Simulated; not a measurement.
The reference is Ru in the hcp (Mg type) structure (space group P6_3/mmc, No. 194; a = 2.722 Å, c = 4.294 Å; relaxed with 0.1 eV smearing). Axes: x lies along a and z along c of the hexagonal cell.

Level of theory: PBE, PAW, cutoff 420 eV, no SOC.

Before the change:

```
Quantity                        Result
-----------------------------  -------
Shortest interatomic distance  2.661 Å
```

It is then changed as follows: the cell is compressed by 1.50 % along x with no lateral relaxation; the atoms relax in the strained cell.

**Question.** How does this affect the shortest interatomic distance?

**Answer.** The shortest interatomic distance shrinks by 0.009 Å (2.661 Å → 2.652 Å).

**Question.** What happens to the energy relative to the base?

**Answer.** The energy grows by 5.7 meV/atom.

Whether these cells are dynamically stable was not tested. All final runs are without spin polarisation.
